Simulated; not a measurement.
**AgI: pressure series**

Base system: AgI in the rock salt structure (space group Fm-3m, No. 225; a = 6.158 Å; a model cell, its experimental status unchecked).

Cell and atoms are relaxed at each pressure.

Computed with PBE (PAW; 420 eV plane waves; without spin-orbit coupling).

Notes on the quantities. enthalpy: H = E + PV relative to the base's energy.

```tsv
case	band gap	enthalpy	shortest interatomic distance
base	0.72 eV	–	3.079 Å
pressure −2 GPa	0.90 eV	-0.38 eV/atom	3.152 Å
pressure −1 GPa	0.80 eV	-0.19 eV/atom	3.111 Å
pressure 0.9 GPa	0.66 eV	+0.16 eV/atom	3.054 Å
pressure 2.1 GPa	0.58 eV	+0.37 eV/atom	3.026 Å
pressure 4.5 GPa	0.45 eV	+0.78 eV/atom	2.979 Å
pressure 9 GPa	0.25 eV	+1.49 eV/atom	2.914 Å
pressure 15 GPa	zero	+2.39 eV/atom	2.850 Å
pressure 22.5 GPa	zero	+3.44 eV/atom	2.791 Å
pressure 30 GPa	zero	+4.43 eV/atom	2.746 Å
```

The mesh was chosen for an insulator and is coarse for the gapless case. With I present, leaving out spin-orbit coupling can change the band edges. Load acts through the strain it causes; cell and atoms are relaxed under it. Whether these cells are dynamically stable was not tested. No other phases were tried under pressure. All final runs are without spin polarisation. Gaps under 0.05 eV, about the width of the smearing, are given as zero. This is not the structure that AgI has at room temperature and ambient pressure. A zero or small gap of AgI under pressure 9 GPa, AgI under pressure 15 GPa, AgI under pressure 22.5 GPa and AgI under pressure 30 GPa can be the functional's error rather than a property of the material.
